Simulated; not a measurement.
## SiS₂ (Ibam, No. 72)

Calculation: PBEsol-D3(BJ) (plane waves, PAW).

Numerical settings: plane-wave cutoff 520 eV, 8×8×8 k mesh, Fermi–Dirac smearing 0.01 eV, scalar-relativistic PAW data made under PBE.

Cell (relaxed at this level):

```xyz
6
Lattice="-2.7441 2.7223 4.4271 2.7441 -2.7223 4.4271 2.7441 2.7223 -4.4271" Properties=species:S:1:pos:R:3 pbc="T T T"
Si     4.1162     0.0000     0.0000
Si     1.3721     0.0000     0.0000
S      2.7441     1.5234     3.3178
S      2.7441     1.1989    -1.1094
S      0.0000     1.5234     5.5365
S      0.0000     1.1989     1.1094
```

```yaml
bulk modulus B0: 16.1 GPa
band_gap: 2.40 eV (indirect)
smallest_direct_gap_on_the_k_points_sampled: 2.73 eV
direct gap at Γ: 3.44 eV
```

Note: the volume lies 10 % below that of the published cell; the bulk modulus comes from volumes at which shape and atoms were relaxed.

Cost on a shared machine: about 18 core-minutes (a rough figure).
